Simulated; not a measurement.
```xyz
20
Lattice="3.9822 3.9832 0.0029 -4.0112 4.0119 0.0239 -0.0209 0.0264 7.9328" Properties=species:S:1:pos:R:3 pbc="T T T"
K      0.0115     0.0003    -0.0173
Na     0.1164    -0.0994     3.8972
Na     0.1162     3.9224    -0.0822
Na     0.1047     3.9034     3.9073
Nb     2.0679     1.9162     1.9748
Ta     2.0043     1.9994     5.9087
Nb    -1.9077     1.9554     1.9729
Ta    -1.9864     2.0265     5.9217
O      2.0497     2.1442     0.0386
O      1.7189     1.9537     3.9936
O     -2.2097     1.9143     0.0474
O     -1.9166     2.2357     4.0030
O     -2.2340     4.0704     1.9774
O     -1.9823     4.0856     6.1143
O      2.1485     4.0647     2.2006
O      1.8548     4.0733     5.8621
O     -0.0568     2.2937     1.8589
O     -0.0632     2.0566     6.1208
O     -0.0729     5.8778     2.2091
O     -0.0795     6.1642     5.8157
```

Levels used, each named beside its values: PBE (plane waves to 420 eV, PAW); HSE06 (plane waves to 420 eV, PAW). Geometries and values that name no level are of the first. No spin–orbit coupling; the runs are not spin-polarised; PBE gaps are too small against experiment. Its k-point mesh 4×4×3, Fermi–Dirac width 0.01 eV. HSE06 ran on meshes of its own (3×3×2); its edges and gaps are taken over the mesh and over extra points off it, mostly where PBE has its edges.

Question: Give the composition and order of this alloy cell, and its volume, Na–O and K–O bond lengths, Na–Nb and Na–Ta distances, and gap.

Answer: A 20-atom cell of (K,Na)(Nb,Ta)O3 started in the perovskite structure, site fractions K 0.250, Na 0.750, Nb 0.500, Ta 0.500, short-range order among nearest neighbours -0.33 on the K/Na sites and 0.33 on the Nb/Ta sites, where Nb and Ta lie in separate layers (0 is random, a negative value favours unlike neighbours, a positive one like neighbours), space group P1 at the end.
- volume per atom = 12.67 Å³
- Na–O bonds (within 1.22 times the sum of covalent radii) = 2.608 Å on average, from 2.533 to 2.711 (18)
- K–O bonds (within 1.22 times the sum of covalent radii) = 2.841 Å on average, from 2.647 to 3.054 (12)
- nearest Na–Nb distances (between cations, not bonds) = 3.448 Å on average, from 3.397 to 3.549 (12)
- nearest Na–Ta distances (between cations, not bonds) = 3.456 Å on average, from 3.347 to 3.611 (12)
- PBE gap over the mesh and listed points off it = 2.43 eV
- HSE06 gap (3×3×2 mesh) = 3.75 eV
